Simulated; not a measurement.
# (Ti,Sn)O2: SnTi$_{3}$O$_{8}$

A 24-atom cell of (Ti,Sn)O2 started in the polar orthorhombic (Pca2_1) structure, site fractions Ti 0.750, Sn 0.250, short-range order 0.00 among the nearest mixed sites of the first mixed sublattice (0 is random, a negative value favours unlike neighbours), space group Pc at the end.

All values below come from PBE (plane waves to 420 eV, PAW). Spin–orbit coupling is left out; the runs are not spin-polarised. Its k-point mesh 4×2×4, Fermi–Dirac width 0.01 eV.

```
Quantity                                                                                                                                                                                                                             Value
--------------------------------------------------------  --------------------------------------------------------------------------------------------------------------------------------------------------------------------------------
volume per atom                                                                                                                                                                                                                   10.96 Å³
O–Ti bonds (within 1.22 times the sum of covalent radii)                                                                                                                                      2.000 Å on average, from 1.851 to 2.230 (36)
O–Sn bonds (within 1.22 times the sum of covalent radii)                                                                                                                                      2.082 Å on average, from 2.038 to 2.143 (12)
check of the structure type                               not passed: over a tenth of the atoms count other neighbours than the ideal type within 1.2 times their shortest bond (scaled by covalent radii), so no mixing enthalpy is given
PBE gap over the mesh and listed points off it                                                                                                                                                                                     2.62 eV
```

```xyz
24
Lattice="5.6553 0.0000 0.0085 0.0000 9.2842 0.0000 0.0067 0.0000 5.0092" Properties=species:S:1:pos:R:3 pbc="T T T"
Ti     3.2767     3.4645     1.4719
Ti     3.1435     8.1621     1.4885
Ti     5.2268     3.4327     3.9617
Sn     5.2026     8.1611     3.9992
Ti     2.3991     1.2094     3.9575
Sn     2.3749     5.7652     3.9950
Ti     0.4490     1.1776     1.4676
Ti     0.3158     5.7642     1.4842
O      4.9104     4.5207     0.5958
O      4.9188     9.2496     0.7304
O      3.6595     4.4680     3.0900
O      3.5581     9.2149     3.1171
O      0.8318     0.1741     3.0857
O      0.7304     4.7114     3.1129
O      2.0827     0.1214     0.5916
O      2.0912     4.6767     0.7262
O      2.1473     2.2244     2.3169
O      2.0419     6.9160     2.3016
O      0.7449     2.2307    -0.2029
O      0.7873     6.8117    -0.0893
O      3.5725     2.4114    -0.1986
O      3.6149     7.1146    -0.0851
O      4.9750     2.4177     2.3211
O      4.8696     7.0103     2.3059
```
